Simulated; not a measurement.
(SrTiO3)4/(BaTiO3)4 cubic perovskite (001) superlattice on BaTiO3 -1.0% (BaTiO3 held in this type, which need not be the stable form; untilted and non-polar, as the cell's symmetry holds it, where a distortion can lie lower), space group P4/mmm.

```xyz
40
Lattice="3.9791 0.0000 0.0000 0.0000 3.9791 0.0000 0.0000 0.0000 31.8286" Properties=species:S:1:pos:R:3 pbc="T T T"
Sr     0.0000     0.0000    -0.0240
O      1.9895     1.9895    -0.0249
Ti     1.9895     1.9895     1.9318
O      1.9895     0.0000     1.9323
O      0.0000     1.9895     1.9323
Sr     0.0000     0.0000     3.8849
O      1.9895     1.9895     3.8855
Ti     1.9895     1.9895     5.8405
O      1.9895     0.0000     5.8405
O      0.0000     1.9895     5.8405
Sr     0.0000     0.0000     7.7962
O      1.9895     1.9895     7.7955
Ti     1.9895     1.9895     9.7492
O      1.9895     0.0000     9.7487
O      0.0000     1.9895     9.7487
Sr     0.0000     0.0000    11.7050
O      1.9895     1.9895    11.7060
Ti     1.9895     1.9895    13.6529
O      1.9895     0.0000    13.6277
O      0.0000     1.9895    13.6277
Ba     0.0000     0.0000    15.6793
O      1.9895     1.9895    15.6845
Ti     1.9895     1.9895    17.7046
O      1.9895     0.0000    17.7038
O      0.0000     1.9895    17.7038
Ba     0.0000     0.0000    19.7305
O      1.9895     1.9895    19.7305
Ti     1.9895     1.9895    21.7548
O      1.9895     0.0000    21.7548
O      0.0000     1.9895    21.7548
Ba     0.0000     0.0000    23.7792
O      1.9895     1.9895    23.7791
Ti     1.9895     1.9895    25.8051
O      1.9895     0.0000    25.8059
O      0.0000     1.9895    25.8059
Ba     0.0000     0.0000    27.8304
O      1.9895     1.9895    27.8252
Ti     1.9895     1.9895    29.8567
O      1.9895     0.0000    29.8820
O      0.0000     1.9895    29.8820
```

Computed with PBE (plane waves to 420 eV, PAW). No spin–orbit coupling; the runs are not spin-polarised; PBE gaps are too small against experiment. Its k-point mesh 6×6×1, Fermi–Dirac width 0.01 eV.

**Question.** List the levels next to the gap at Γ of this cell's own (folded) zone, from the top of the valence band (the table ends after a fixed count of bands, which can cut a degenerate set).

**Answer.** 
| band | E − E_v (eV) |
|---|---|
| v4 | -0.344 |
| v3 | -0.246 |
| v2 | -0.208 |
| v1 | -0.208 |
| c1 | 1.784 |
| c2 | 1.790 |
| c3 | 1.790 |
| c4 | 1.806 |
